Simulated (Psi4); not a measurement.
Psi4 1.11, HF/def2-svp, scf_type pk: Cr(NH)2(Cl)(NMe2) (C[N](C)[Cr](=[NH])(=[NH])[Cl]), 15 atoms. The geometry is a generated start, not checked to be a minimum at this level.

```python
memory 64 GB

molecule mol {
0 1
Cr    -0.70330000     0.54780000    -1.06020000
N     -2.25770000     0.06460000    -0.87790000
H     -3.18930000    -0.31920000    -0.98540000
N      0.08900000     0.07240000    -2.41190000
H      0.35500000    -0.29630000    -3.31770000
Cl    -0.66290000     2.64410000    -0.96640000
N      0.25450000    -0.01850000     0.37140000
C     -0.30090000    -0.21130000     1.68970000
C      1.65710000    -0.36000000     0.35870000
H     -0.23830000    -1.26720000     1.98830000
H      0.25670000     0.38320000     2.42490000
H     -1.34470000     0.10150000     1.70820000
H      2.23790000     0.39370000     0.90720000
H      1.82580000    -1.33420000     0.83840000
H      2.02130000    -0.40070000    -0.66720000
}

set {
  basis def2-svp
  scf_type pk
}

energy('scf')
print_variables()
```

```bash
OMP_NUM_THREADS=32 psi4 -n 32 -o stdout input.dat
```

The program reports basis functions: 159.

It runs on a single node (AMD EPYC (Zen 5), 96 cores on 1 socket, no SMT, 12 L3 cache groups; 94 cores' worth of CPU time may be used).

On 32 threads this takes 7.6 s. Times are wall-clock medians of two to five runs, from launch to exit, with nothing else on the machine. Unless noted, each process is bound to its own block of adjacent cores. Build: conda-forge: OpenMP (LLVM), MKL, Libint2. Other compilers and libraries give other times. Scratch files lie in a memory file system.

### Question
Make this run faster without changing its result beyond 1.0 meV/atom in energy. Keep to 32 cores.

### Answer
One answer among several that fit: going from scf_type = pk to scf_type = disk_df, one of the fastest of the measured ones that keep the result.

```diff
-  scf_type pk
+  scf_type disk_df
```

Time: 7.6 s to 3.0 s (2.5× as fast). The largest move is in J and K builds (JK): 3.4 s to 0.57 s. What the program resolved moves too: JK builder from DiskJK to DiskDFJK. These two results differ by: energy 0.38 meV/atom. Others tried: scf_type = df (default) (3.1 s); scf_type = mem_df (3.1 s); scf_type = direct, incfock = true, df_scf_guess = true (default) (3.7 s); scf_type = direct, incfock = false (default), df_scf_guess = true (default) (3.7 s); scf_type = direct, incfock = false (default), df_scf_guess = false (6.0 s); scf_type = dfdirj+link, incfock = true (6.8 s); scf_type = dfdirj+link, incfock = false (default) (7.1 s); scf_type = cd (8.0 s); scf_type = dfdirj+snlink, incfock = false (default) (18 s). Launch, exit and the like take 0.93 s of the 3.0 s.
